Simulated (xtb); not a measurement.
xtb 6.7.1, GFN2-xTB: Fe(Br)(SH)(tmeda) (C[N]1(C)CC[N](C)(C)->[Fe]<-1([SH])[Br]), charge 0, multiplicity 5, 28 atoms. The geometry is a generated start, not checked to be a minimum at this level.

```
Quantity                                                                                                        Value
------------------------  -------------------------------------------------------------------------------------------
method                                                                                                       GFN2-xTB
--acc                                                                                                     1 (default)
--etemp (K)                                                                                             300 (default)
detailed input (--input)  none: ANC optimiser, Lindh (1995) Hessian, microcycle=20, maxdispl=1.0, hlow=0.01 (default)
basis functions                                                                                                    79
valence electrons                                                                                                  72
```

```xyz
28

Fe    -1.3244     0.5185     1.1725
Br    -2.5055    -1.1775     2.0449
S     -1.3907     2.7859     1.3900
H     -0.4533     3.2998     0.6026
C     -2.1134    -0.8104    -1.6323
N     -0.9955    -0.0114    -1.1281
C     -0.8756     1.1935    -1.9461
C      0.2429    -0.8013    -1.1656
C      1.3437    -0.2190    -0.2753
N      0.9689    -0.1915     1.1453
C      1.1037    -1.5192     1.7441
C      1.8238     0.7428     1.8751
H     -1.9564    -1.1092    -2.6774
H     -3.0276    -0.2225    -1.5691
H     -2.2390    -1.7030    -1.0216
H     -0.7320     0.9449    -3.0078
H     -1.7828     1.7875    -1.8423
H     -0.0351     1.7974    -1.6115
H      0.0041    -1.8097    -0.8224
H      0.6247    -0.8760    -2.1956
H      1.5512     0.8067    -0.5849
H      2.2626    -0.8068    -0.4222
H      0.4613    -2.2332     1.2349
H      0.7895    -1.4760     2.7862
H      2.1429    -1.8732     1.6983
H      1.5122     0.7712     2.9184
H      1.7185     1.7450     1.4599
H      2.8813     0.4465     1.8299
```

Charge 0 and multiplicity 5 are set for this test and not shown to be the ground state. GFN-xTB has no spin term: --uhf 4 sets the occupations alone.

The structure is relaxed from this start with --opt LEVEL for the levels crude, sloppy, loose, lax, normal, tight, vtight, extreme, once each. Up to the end of the extreme run atoms move by at most 0.066 Å along an axis.

What is the loosest level that ends within 1 meV of the extreme run, and how many cycles does it take?

normal: 5 cycles against 22, ending 0.16 meV above.

```tsv
level	cycles	energy above the extreme run (meV)	gradient norm (eV/Å)
crude	1	1.6	0.12
sloppy	1	1.6	0.12
loose	1	1.6	0.12
lax	1	1.6	0.12
normal	5	0.16	0.014
tight	8	0.070	0.0065
vtight	17	under 0.01	0.0014
extreme	22	—	0.0010
```
